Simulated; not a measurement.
System: MgSe (P6₃mc, No. 186, 4 atoms in the cell; start mp-1018040; a measured phase of this formula has another space group). Method: r²SCAN (plane waves, PAW).

Settings: plane-wave cutoff 560 eV, 12×12×6 k mesh (along the axes of the cell as run), Fermi–Dirac smearing 0.01 eV, scalar-relativistic PAW data made under PBE.

Cell (relaxed with PBEsol):

```
MgSe
1.0
    4.21934     0.00000     0.00000
   -2.10967     3.65406     0.00000
    0.00000     0.00000     6.78460
Mg Se
2 2
Direct
  0.66667   0.33333   0.49766
  0.33333   0.66667   0.99766
  0.66667   0.33333   0.87734
  0.33333   0.66667   0.37734
```

### Question
What does this level give for the band gap?

### Answer

- band gap = 3.37 eV (direct)

Note: cell and atoms aren't relaxed at this level (pressure 0.3 GPa).

Spin–orbit coupling is not included.

It cost very roughly 50 core-seconds of CPU time.

A start named mp-… is a Materials Project structure, which need not be a measured phase.
